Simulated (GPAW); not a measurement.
## Short convergence ladders for Ni (Fm-3m, 1 atom in the cell)

```yaml
crystal:
  lattice:
    - [0.00000, 1.75472, 1.75472]
    - [1.75472, 0.00000, 1.75472]
    - [1.75472, 1.75472, 0.00000]
  atoms:
    - { symbol: Ni, position: [0.00000, 0.00000, 0.00000], spin: 1.0 }
```
(The spins are starting values, not results.)

Base method: PBE, GPAW PAW datasets PBE (gpaw-data 1.0.1) (plane waves; GPAW).

Base settings: spinpol = true; mode = pw; ecut = 850 eV; xc = PBE; kpts = 6 6 6; mesh shift (steps) = 0 0 0; occupations.name = methfessel-paxton; occupations.width = 0.1 eV; occupations.order = 0; nbands = -9.

The count of work is k-points × plane waves × bands × iterations; it is no time. 

**The cutoff for other potential files**

In this ladder: setups = {Ni: 10}.

The second cell is the first with its lattice scaled by 0.98.

The mesh stays at the base's, so the ladder's end is converged at best in this setting alone.

Only quantities that move along the ladder and can be compared are tabulated.

```csv
ecut,free energy less the last step's (meV/atom),energy of the compressed cell less the first (meV/atom),pressure (GPa),count of work / last
380 eV,684.57,31.22,-0.84,0.088
470 eV,485.20,40.90,-14.21,0.15
595 eV,132.74,34.08,-9.28,0.21
720 eV,15.88,32.72,-0.88,0.28
850 eV,1.25,32.79,1.07,0.35
1020 eV,0.19,32.70,1.21,0.47
1275 eV,0.04,32.63,1.23,0.65
1700 eV,0.00,32.62,1.22,1.0
```

Coarsest ecut that holds the pressure within 0.5 GPa of the last step, with all finer ones: 850 eV, at 0.35 of the last step's count of work; the step before is off by 2.1 GPa.

Coarsest ecut that holds the free energy within 5 meV/atom of the last step, with all finer ones: 850 eV, at 0.35 of the last step's count of work; the step before is off by 16 meV/atom.

Coarsest ecut that holds the energy of the compressed cell less the first within 0.2 meV/atom of the last step, with all finer ones: 720 eV, at 0.28 of the last step's count of work; the step before is off by 1.5 meV/atom.

The energy difference between the two cells stays within 1 meV/atom of the last step's from 720 eV on, the total only from 1020 eV on: much of the error is common to both cells and cancels.

At the lowest cutoff the pressure lies 2.1 GPa under the last step's, the usual sign of Pulay stress in an incomplete plane-wave basis.

**The relaxed cell against the cutoff**

In this ladder: optimizer = BFGS; fmax = 0.02 eV/Å.

The mesh stays at the base's, so the ladder's end is converged at best in this setting alone.

Only quantities that move along the ladder and can be compared are tabulated.

| ecut | relaxed volume (Å³/atom) | relaxation steps |
|---|---|---|
| 425 eV | 10.826 | 1 |
| 510 eV | 10.919 | 2 |
| 595 eV | 10.937 | 2 |
| 720 eV | 10.940 | 2 |
| 850 eV | 10.940 | 2 |
| 1020 eV | 10.940 | 2 |
| 1275 eV | 10.940 | 2 |
| 1700 eV | 10.940 | 2 |

Coarsest ecut that holds the relaxed volume within 0.055 Å³/atom of the last step, with all finer ones: 510 eV; the step before is off by 0.11 Å³/atom.

At the lowest cutoff the cell relaxes to a volume 1.0 % smaller than at the highest.

On the base run: the starting cell has typed, rounded lattice constants, without a prior relaxation at this level. Its lattice was rescaled by up to half a per cent. With one magnetic atom in the cell only a parallel order is possible. Without a gap this mesh is coarse (it stands for a supercell whose shortest vector is 15 Å).
